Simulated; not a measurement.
Si on the 1x1 (100) surface of monoclinic HfO2 (cut with top plane 2 O), one in a 1x1 cell, energies for each (27.9 Å²). Energies are against bulk silicon (per atom, not a free atom), without zero-point or thermal terms; each row is named by its start.

Host crystal: monoclinic HfO2, with a band gap (PBE, scalar-relativistic without spin-orbit coupling).

Computed with PBE (plane waves to 420 eV, PAW).

Set-up: 25 atoms, 9.3 Å thick at the start under the adsorbate (thin: gaps and levels are the slab's own); mesh 4x4x1; 0.01 eV smearing; dipole correction on; 12 atoms held, the rest relaxed; each run with such symmetry as its start has; spin-polarised, no spin-orbit, no U, no dispersion correction.

A negative adsorption energy means that the adsorbate is more stable on the surface than in its reference. Starts that drift may end in the same place. Heights count from the host atoms within 0.3 Å of the top one.

| starting site | E_ads (eV) | height (Å) | nearest host atom (Å) | bonded to | change of the vacuum step (eV) | lateral drift (Å) | moment (μB) |
|---|---|---|---|---|---|---|---|
| top O | 1.86 | 0.96 | O 1.73 | 2 Hf + O | 0.03 | 1.7 | 2.0 |
| over Hf at depth 1.0 Å | 1.65 | 1.21 | O 1.82 | Hf + 2 O | 0.81 | 0.6 | 0.0 |
| hollow O-O-O | 1.86 | 0.96 | O 1.73 | 2 Hf + O | 0.03 | 1.6 | 2.0 |
| hollow O-O-O over O at depth 6.8 Å | 1.86 | 0.96 | O 1.73 | 2 Hf + O | 0.03 | 1.0 | 2.0 |
| bridge O-O (span 5.2 Å) | 1.86 | 0.97 | O 1.73 | 2 Hf + O | 0.03 | 1.0 | 2.0 |
| bridge O-O (span 5.3 Å) | 1.86 | 0.96 | O 1.73 | 2 Hf + O | 0.03 | 1.2 | 2.0 |
